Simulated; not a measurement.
## SnTe with two functionals, biaxial strain −0.90 %, plane normal [001], relaxed out of plane

The parent structure is SnTe in the rock salt structure (space group Fm-3m, No. 225; a = 6.409 Å). Axes: x, y, z lie along the cube axes.

(Cell as relaxed with PBE.)

Levels (PAW, earlier PAW set): PBE (420 eV, scalar-relativistic without spin-orbit coupling); r2SCAN (500 eV, no spin-orbit coupling).

Each level relaxes its own structure.

```csv
base,PBE,r2SCAN
volume per atom,32.91 Å³,32.33 Å³
lattice parameter a,6.409 Å,6.371 Å
band gap,0.05 eV,0.13 eV
```

One thing is altered: compressive biaxial strain of 0.90 % in the plane normal to [001], as in epitaxy on a mismatched substrate; the out-of-plane cell vector and the atoms relax.

```tsv
quantity	PBE	r2SCAN
volume per atom	32.34 Å³	31.76 Å³
energy relative to the base (free energy F)	+2.1 meV/atom	+2.2 meV/atom
pressure (mean of the normal stresses, compression positive)	0.8 GPa	0.8 GPa
```

PBE's volume per atom lies 0.58 Å³ above r2SCAN's (1.8 %); the two agree on the pressure. Neither level is exact; r2SCAN is the comparison here, not a measurement.

With Te present, leaving out spin-orbit coupling can change the band edges. No phonon test of stability was made. The final runs are not spin-polarised. SnTe really is a narrow-gap semiconductor; the size of so small a gap depends strongly on the functional and on spin-orbit coupling.
